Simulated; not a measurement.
CdS: thickness series

The reference is CdS in the zinc blende structure (space group F-43m, No. 216).

```
CELL_PARAMETERS angstrom
      0.00000     2.96331     2.96331
      2.96331     0.00000     2.96331
      2.96331     2.96331     0.00000
ATOMIC_POSITIONS crystal
  S  0.75000 0.75000 0.75000
  Cd 0.00000 0.00000 0.00000
```

Cartesian axes are those of the cell as printed.

Free-standing slabs (2 atom(s) a layer) normal to [110] with 15 Å of vacuum; in-plane cell held at bulk.

All numbers come from PBE (PAW; 420 eV plane waves; scalar-relativistic without spin-orbit coupling).

Notes on the quantities. excess energy per area of both faces: slab less bulk energy over the cell's area: twice a surface energy.

```tsv
variant	shortest interatomic distance	gap character	excess energy per area of both faces	band gap
base	2.566 Å	–	–	1.04 eV
1 layer	2.322 Å	(withheld)	–	1.97 eV
2 layers	2.476 Å	direct at Γ	0.57 J/m²	(withheld)
3 layers	2.478 Å	direct at Γ	0.76 J/m²	1.75 eV
4 layers	2.486 Å	direct at Γ	0.69 J/m²	1.67 eV
5 layers	2.479 Å	direct at Γ	0.71 J/m²	1.55 eV
6 layers	2.482 Å	direct at Γ	0.70 J/m²	1.48 eV
7 layers	2.480 Å	direct at Γ	0.71 J/m²	1.42 eV
```

Problem. What belongs in the blanks?

Solution. 
- 1 layer, gap character: indirect, U → Γ
- 2 layers, band gap: 2.09 eV

The excess energy carries the mismatch between the slab's and the bulk's meshes. Whether these cells are dynamically stable was not tested. Labels are those of the standard path for the cell's own space group.
